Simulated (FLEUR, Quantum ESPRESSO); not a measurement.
A Quantum ESPRESSO input for a self-consistent single point of Te2Pt (P-3m1, 3 atoms in the cell) (DFT, PBE, plane waves, SSSP 1.1.2 efficiency (PBE) pseudopotentials):

```fortran
&CONTROL
    calculation = 'scf'
    prefix = 'te2pt'
    outdir = './tmp/'
    pseudo_dir = './'
    tprnfor = .true.
    tstress = .true.
/
&SYSTEM
    ibrav = 4
    celldm(1) = 7.4737267081
    celldm(3) = 1.353713874051
    nat = 3
    ntyp = 2
    ecutwfc = 40
    ecutrho = 320
    occupations = 'smearing'
    smearing = 'fd'
    degauss = 0.0073499
/
&ELECTRONS
    conv_thr = 1.0d-9
    mixing_beta = 0.3
/
ATOMIC_SPECIES
Te   127.6000  Te_pbe_v1.uspp.F.UPF
Pt   195.0840  pt_pbe_v1.4.uspp.F.UPF
ATOMIC_POSITIONS {bohr}
Te    3.7368633541    2.1574790634    7.5966665190
Te    0.0000000000    4.3149581268    2.5206210166
Pt    0.0000000000    0.0000000000    0.0000000000
K_POINTS {automatic}
9 9 6  0 0 0
```

Problem. Write the same calculation as an input for FLEUR.

Solution. This is the input that was run; spellings and numerical settings could be chosen otherwise.

Input of the input generator:

```
Te2Pt FLAPW
&input film=f /
7.4737267081 0.0000000977 0.0000000000
-3.7368634387 6.4724371413 0.0000000000
0.0000000000 0.0000000000 10.1172875356
1.0
1.0 1.0 1.0

3
52 0.6666666667 0.3333333333 0.7508600000
52 0.3333333333 0.6666666667 0.2491400000
78 0.0000000000 0.0000000000 -0.0000000000

&comp jspins=1 /
&kpt div1=9 div2=9 div3=6 gamma=t /
&end /
```

```xml
<?xml version="1.0" encoding="UTF-8" standalone="no"?>
<fleurInput fleurInputVersion="0.39">
   <comment>
      Te2Pt FLAPW                                                                                         
   </comment>
   <calculationSetup>
      <cutoffs Kmax="4.2" Gmax="14.7" GmaxXC="14.7" numbands="0"/>
      <scfLoop itmax="60" minDistance="0.00001" maxIterBroyd="15" imix="Anderson" alpha="0.05" precondParam="0.0" spinf="2.0"/>
      <coreElectrons ctail="T" frcor="F" kcrel="0" coretail_lmax="0"/>
      <xcFunctional name="pbe" relativisticCorrections="F"/>
      <magnetism jspins="1"/>
      <soc l_soc="F" theta="0.0" phi="0.0" spav="F"/>
      <expertModes spex="0" secvar="F"/>
      <geometryOptimization l_f="T" forcealpha="1.0" forcemix="BFGS" epsdisp="0.00001" epsforce="0.00001"/>
      <ldaU l_linMix="F" mixParam="0.05" spinf="1.0"/>
   </calculationSetup>
   <cell>
      <bzIntegration valenceElectrons="48.0" mode="hist" fermiSmearingEnergy="0.00367493">
         <kPointListSelection listName="default-1"/>
         <!-- k-points included here -->
         <xi:include xmlns:xi="http://www.w3.org/2001/XInclude" href="kpts.xml"> </xi:include>
      </bzIntegration>
      <!-- symmetry operations included here -->
      <xi:include xmlns:xi="http://www.w3.org/2001/XInclude" href="sym.xml"> </xi:include>
      <bulkLattice scale="1.0">
         <bravaisMatrix>
            <row-1>    7.4737267081000001     0.0000000977000000     0.0000000000000000</row-1>
            <row-2>   -3.7368634386999999     6.4724371413000004     0.0000000000000000</row-2>
            <row-3>    0.0000000000000000     0.0000000000000000    10.1172875355999992</row-3>
         </bravaisMatrix>
      </bulkLattice>
   </cell>
   <atomSpecies>
      <species name="Tellurium (Te)" element="Te" atomicNumber="52">
         <mtSphere radius="2.39" gridPoints="823" logIncrement="0.016"/>
         <atomicCutoffs lmax="10" lnonsphr="8"/>
         <electronConfig flipSpins="F">
            <coreConfig>(1s1/2) (2s1/2) (2p1/2) (2p3/2) (3s1/2) (3p1/2) (3p3/2) (4s1/2) (3d3/2) (3d5/2) (4p1/2) (4p3/2)</coreConfig>
            <valenceConfig>(5s1/2) (4d3/2) (4d5/2) (5p1/2) (5p3/2)</valenceConfig>
            <stateOccupation state="(5p1/2)" spinUp="0.6666666666667" spinDown="0.6666666666667"/>
            <stateOccupation state="(5p3/2)" spinUp="1.3333333333333" spinDown="1.3333333333333"/>
         </electronConfig>
         <energyParameters s="5" p="5" d="5" f="4"/>
         <lo type="SCLO" l="2" n="4" eDeriv="0"/>
      </species>
      <species name="Platinum (Pt)" element="Pt" atomicNumber="78">
         <mtSphere radius="2.39" gridPoints="823" logIncrement="0.016"/>
         <atomicCutoffs lmax="10" lnonsphr="8"/>
         <electronConfig flipSpins="F">
            <coreConfig>(1s1/2) (2s1/2) (2p1/2) (2p3/2) (3s1/2) (3p1/2) (3p3/2) (4s1/2) (3d3/2) (3d5/2) (4p1/2) (4p3/2) (5s1/2) (4d3/2) (4d5/2) (4f5/2) (4f7/2)</coreConfig>
            <valenceConfig>(5p1/2) (5p3/2) (6s1/2) (5d3/2) (5d5/2)</valenceConfig>
            <stateOccupation state="(6s1/2)" spinUp="0.5" spinDown="0.5"/>
            <stateOccupation state="(5d3/2)" spinUp="1.8" spinDown="1.8"/>
            <stateOccupation state="(5d5/2)" spinUp="2.7" spinDown="2.7"/>
         </electronConfig>
         <energyParameters s="6" p="6" d="5" f="5"/>
         <lo type="SCLO" l="1" n="5" eDeriv="0"/>
      </species>
   </atomSpecies>
   <atomGroups>
      <atomGroup species="Tellurium (Te)">
         <relPos label="                   1">-1.000/3.000 1.000/3.000 -.2491400000</relPos>
         <relPos label="                   2">1.000/3.000 -1.000/3.000 .2491400000</relPos>
         <force calculate="T" relaxXYZ="TTT"/>
      </atomGroup>
      <atomGroup species="Platinum (Pt)">
         <relPos label="                   3">.0000000000 .0000000000 .0000000000</relPos>
         <force calculate="T" relaxXYZ="TTT"/>
      </atomGroup>
   </atomGroups>
   <output dos="F" band="F" slice="F">
      <checks vchk="F" cdinf="F"/>
      <bandDOS minEnergy="-.5*Htr" maxEnergy="0.5*Htr" sigma="0.015" storeEVData="T"/>
      <vacuumDOS vacdos="F" integ="F" star="F" nstars="0" locx1="0.0" locy1="0.0" locx2="0.0" locy2="0.0" nstm="0" tworkf="0.0"/>
      <unfoldingBand unfoldBand="F" supercellX="1" supercellY="1" supercellZ="1"/>
      <plotting iplot="0" polar="F">
         <plot TwoD="T" vec1="  1.0  0.0  0.0" vec2="  0.0  1.0  0.0" vec3="  0.0  0.0  1.0" zero="  0.0  0.0  0.0" file="plot"/>
      </plotting>
      <chargeDensitySlicing numkpt="0" minEigenval="0.0" maxEigenval="0.0" nnne="0" pallst="F"/>
      <specialOutput eonly="F"/>
      <magneticCircularDichroism mcd="F" energyLo="-10.0" energyUp="0.0"/>
   </output>
  <!-- We include the file relax.xml here to enable relaxations (see documentation) -->
  <xi:include xmlns:xi="http://www.w3.org/2001/XInclude" href="relax.xml"> <xi:fallback/> </xi:include>
</fleurInput>
```

Basis settings and potentials, where a program has them, do not carry over. Nor does the stress (`tstress`): this FLEUR input gives the forces only (`l_f="T"`). This input uses DFT, PBE, all-electron FLAPW (FLEUR), scalar-relativistic valence.

The starting cell comes from a database of computed structures (which also holds hypothetical and non-ambient phases and stackings), without a prior relaxation at this level. Its lattice was rescaled by a random factor within 2.5 % of one. For this run, on top of that: lattice scaled by 0.98.
